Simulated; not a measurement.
Reference: AlAs (F-43m), r2SCAN with spin-orbit coupling, rigid bands (plane waves, PAW); axes and stresses refer to this cell.

```yaml
crystal:
  lattice:
    - [0.00000, 2.83888, 2.83888]
    - [2.83888, 0.00000, 2.83888]
    - [2.83888, 2.83888, 0.00000]
  atoms:
    - { symbol: Al, position: [0.00000, 0.00000, 0.00000] }
    - { symbol: As, position: [0.75000, 0.75000, 0.75000] }
```

* **band gap**: 1.72 eV
* **Seebeck coefficient, n-type 1e19 cm⁻³**: -264 μV/K
* **Seebeck coefficient, p-type 1e19 cm⁻³**: 304 μV/K

**Question.** Change: uniaxial stress along [111] of -1 GPa (compression positive). What happens to band gap, Seebeck coefficient, n-type 1e19 cm⁻³, Seebeck coefficient, p-type 1e19 cm⁻³?

**Answer.** band gap moves little, to 1.70 eV; Seebeck coefficient, n-type 1e19 cm⁻³ moves little, to -265 μV/K; Seebeck coefficient, p-type 1e19 cm⁻³ shrinks to 292 μV/K.

**Question.** Change: uniaxial stress along [111] of -2 GPa (compression positive). What happens to band gap, Seebeck coefficient, n-type 1e19 cm⁻³, Seebeck coefficient, p-type 1e19 cm⁻³?

**Answer.** band gap moves little, to 1.68 eV; Seebeck coefficient, n-type 1e19 cm⁻³ moves little, to -266 μV/K; Seebeck coefficient, p-type 1e19 cm⁻³ drops to 269 μV/K.

**Question.** Change: uniaxial stress zz = -1 GPa (compression positive). What happens to band gap, Seebeck coefficient, n-type 1e19 cm⁻³, Seebeck coefficient, p-type 1e19 cm⁻³?

**Answer.** band gap moves little, to 1.67 eV; Seebeck coefficient, n-type 1e19 cm⁻³ decreases in size to -242 μV/K; Seebeck coefficient, p-type 1e19 cm⁻³ falls to 293 μV/K.

Seebeck coefficients are for the stated density at 300 K, with one relaxation time for all states and whether or not that doping can be reached. Stresses and pressures are the targets of the relaxation.  The structure type is held under load, also where the real crystal would transform.
